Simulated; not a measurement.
Consider BAs in the wurtzite structure (space group P6_3mc, No. 186; a = 3.354 Å, c = 5.554 Å). Axes: x lies along a and z along c of the hexagonal cell.

Perturbation: tensor shear ε_yz = +0.99 % (engineering shear γ = 0.0198), atoms relaxed at fixed cell.

Levels (PAW): PBEsol (420 eV, spin-orbit coupling left out); r2SCAN (500 eV, spin-orbit coupling left out); HSE06 (420 eV, no SOC); PBEsol+SOC (420 eV, spin-orbit coupling included).

At the geometry relaxed with PBEsol, these levels gave the following band gaps, in shuffled order: (a) 1.28 eV, (b) 0.94 eV, (c) 0.99 eV, (d) 1.73 eV.

Task: Match each gap to its level.

Result: (a) r2SCAN; (b) PBEsol+SOC; (c) PBEsol; (d) HSE06.

Some levels are single points on a geometry relaxed with another level. The hybrid gap comes from the SCF mesh plus the semilocal run's edge points and a few special points and is an upper bound. Differences between runs with and without spin-orbit coupling are approximate. Each relaxation kept the symmetry of its starting cell; stability was not tested. This is not the ambient-pressure structure of BAs.
